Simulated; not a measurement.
The complex W vacancy + Ru on the W site in bcc W (Ru on a nearest-neighbour site of the vacancy, 2.76 Å away) and its isolated parts, neutral cells.

Computed with PBE, PAW (plane waves to 420 eV). Cell and caveats: 54-site cell; 4×4×4 shifted k-points; no spin–orbit coupling; energies good to tenths of an eV; the relaxation kept the symmetry of the starting site.

| defect | charge | E_f, elements as references (eV) |
|---|---|---|
| W vacancy | 0 | 3.11 |
| Ru on the W site | 0 | 0.78 |

**Question.** Is the complex bound, and by how much?

**Answer.** The complex has E_f = 3.52 eV: 3.11 + 0.78 − (3.52) = 0.37 eV, bound.
